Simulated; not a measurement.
Several settings converged on HfB₂ (P6mm, 3 atoms in the cell)

```
HfB2
1.0
    1.57471    -2.72748     0.00000
    1.57471     2.72748     0.00000
    0.00000     0.00000     3.49044
Hf B
1 2
Cartesian
  0.00000   0.00000   0.05000
  1.57471   0.90916   1.74522
  1.57471  -0.90916   1.74522
```

Base method: PBE, PAW files (plane waves).

Base settings: basis.ecutwfc = 420 eV; kpoints.mp_grid.grid = 12 12 10; hamiltonian.xc = pbe; hamiltonian.pseudopotentials = {kind: paw} (the program's default PAW files); scf.occupations.method = gaussian; scf.occupations.width = 0.1 eV.

The count of work is k-points × plane waves × bands × iterations; it is no time. 

**The width of Fermi-Dirac smearing**

In this ladder: kpoints.mp_grid.grid = 20 20 16; scf.occupations.method = fermi_dirac.

Narrow widths need finer meshes than wide ones, so the last steps can hold mesh noise.

Only quantities that move along the ladder and can be compared are tabulated; pressure and forces are left out, as mesh noise rules them at narrow widths.

| scf.occupations.width | free energy less the last step's (meV/atom) | energy extrapolated to zero width less the last step's (meV/atom) |
|---|---|---|
| 1 eV | -319.57 | 99.48 |
| 0.5 eV | -51.78 | 14.27 |
| 0.3 eV | -14.67 | 2.39 |
| 0.2 eV | -5.72 | 0.50 |
| 0.1 eV | -1.06 | 0.05 |
| 0.05 eV | 0.00 | 0.00 |

Widest scf.occupations.width that holds the free energy within 5 meV/atom of the last step, with all finer ones: 0.1 eV; the step before is off by 5.7 meV/atom.

Widest scf.occupations.width that holds the energy extrapolated to zero width within 1 meV/atom of the last step, with all finer ones: 0.2 eV; the step before is off by 2.4 meV/atom.

The extrapolation to zero width removes most of the smearing's effect on the energy.

**The width of Methfessel-Paxton smearing**

In this ladder: kpoints.mp_grid.grid = 20 20 16; scf.occupations.method = methfessel_paxton.

Narrow widths need finer meshes than wide ones, so the last steps can hold mesh noise.

Only quantities that move along the ladder and can be compared are tabulated; pressure and forces are left out, as mesh noise rules them at narrow widths.

```csv
scf.occupations.width,free energy less the last step's (meV/atom)
1 eV,5.54
0.5 eV,0.41
0.3 eV,0.11
0.2 eV,0.03
0.1 eV,-0.01
0.05 eV,0.00
```

Widest scf.occupations.width that holds the free energy within 1 meV/atom of the last step, with all finer ones: 0.5 eV; the step before is off by 5.5 meV/atom.

**The mesh under tetrahedron occupations**

In this ladder: scf.occupations.method = tetrahedron; scf.occupations.width = default.

Only quantities that move along the ladder and can be compared are tabulated.

```csv
kpoints.mp_grid.grid,free energy less the last step's (meV/atom),pressure (GPa),largest difference of a force vector from the last step's (eV/Å),count of work / last
5 5 4,7.28,-0.39,0.003,0.016
6 6 5,10.65,-0.52,0.054,0.025
8 8 6,-0.26,-0.65,0.002,0.042
9 9 8,3.84,-0.57,0.001,0.070
12 12 9,-0.56,-0.64,0.001,0.099
15 15 11,-0.13,-0.63,0.000,0.17
18 18 14,-0.17,-0.62,0.002,0.31
22 22 18,-0.01,-0.62,0.001,0.54
28 28 22,0.00,-0.62,0.000,1.0
```

Coarsest kpoints.mp_grid.grid that holds the forces within 0.02 eV/Å of the last step, with all finer ones: 8 8 6, at 0.042 of the last step's count of work; the step before is off by 0.054 eV/Å.

Coarsest kpoints.mp_grid.grid that holds the free energy within 2 meV/atom of the last step, with all finer ones: 12 12 9, at 0.099 of the last step's count of work; the step before is off by 3.8 meV/atom.

Coarsest kpoints.mp_grid.grid that holds the pressure within 0.05 GPa of the last step, with all finer ones: 8 8 6, at 0.042 of the last step's count of work; the step before is off by 0.10 GPa.

On the base run: the starting cell has typed, rounded lattice constants, without a prior relaxation at this level. Its lattice was rescaled by up to half a per cent. One atom was moved a little off its site on purpose. The program's pressure includes its estimate of the finite-basis (Pulay) stress.

Left out of this page: 4 runs of the series outside the window shown, repeating another row's setting, or not comparable.

Keys are those of the program.
